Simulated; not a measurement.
Take BeTe in the zinc blende structure (space group F-43m, No. 216; a = 5.664 Å) as the base. Axes: x, y, z lie along the cube axes.

Level of theory: PBE, no spin-orbit coupling, earlier PAW set.

A first run, uniaxial strain ε_yy = −2.26 %, gives secant values C11 ≈ 99 GPa and C12 ≈ 40 GPa from its stress. A second run applies biaxial strain −2.42 %, plane normal [001], relaxed out of plane.

Problem. What does linear elasticity predict for −ε⊥/ε∥ in the second run, and what does the run give?

Solution. Linear elasticity: 2 C12/C11 = 0.81. The run gives 0.74; any difference comes from nonlinear terms at these strains and numerical noise.

No phonon test of stability was made.
